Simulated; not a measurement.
Consider interstitial H in polar orthorhombic HfO2, charge state -1. The step: a direct jump of one H atom; the atom moves 2.12 Å along (0.30, 0.25, -0.12) of the unit cell; the moving atom starts with neighbours O at 0.99, O at 1.85 Å and ends with O at 0.99, O at 1.83, O at 1.98 Å. DFT values are from the program (plane-wave PAW, 420 eV unless said) in a cell of 96 host sites, spin-restricted, static, with no finite-size correction. The host's phase is taken as given; its stability against other phases was not computed. At both ends and at the saddle point H is bound to an O as a hydroxyl, not a hydride; at the saddle point two electrons fill a level inside the gap. The charge state is imposed; whether it is stable for some Fermi level was not computed. Sites that were not tried may lie lower. For the PBE band: the saddle point's order was not checked.

```json
[
 {"Level": "PBE, the Γ point alone, band relaxed", "Forward barrier (eV)": "0.84", "Cost of the band or of the saddle's single point": "around 80 core-minutes (rough)"},
 {"Level": "PBE, a 2×2×2 k-point mesh shifted by half a step, same geometries", "Forward barrier (eV)": "0.84", "Cost of the band or of the saddle's single point": "about 17 core-minutes (a rough figure)"},
 {"Level": "r2SCAN at 500 eV, the Γ point alone, same geometries", "Forward barrier (eV)": "…", "Cost of the band or of the saddle's single point": "roughly 3 core-minutes"}
]
```

### Question
Fill in the missing entries.

### Answer

- r2SCAN at 500 eV, the Γ point alone, same geometries, Forward barrier (eV): 0.87

The program is a code for electronic structure.
